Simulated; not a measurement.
System: YN (model structure, started from the tenorite type, Fm-3m, No. 225, 4 atoms in the cell). Method: PBEsol (PAW).

Settings: plane-wave cutoff 500 eV, 12×12×6 k mesh (along the axes of the cell as run), Fermi–Dirac smearing 0.05 eV, scalar-relativistic PAW data made under PBE.

Cell (relaxed at this level):

```
YN
1.0
    2.96534    -1.71698    -0.22252
    2.96534     1.71698    -0.22252
   -1.55689     0.00000     5.73979
Y N
2 2
Cartesian
  1.48267   0.85849  -0.11126
  0.70423  -0.85849   2.75864
  2.57612  -0.85849   1.21243
  1.79768   0.85849   4.08232
```

Q: What does this level give for the band gap?

A: 
band gap: 0.08 eV (under three smearing widths, so not firm)

Spin–orbit coupling is not included.

Static lattice: no zero-point or thermal effects.

A model structure was made by putting elements into a prototype or built by hand; here it ended with the formula and space group of a phase in our tables.
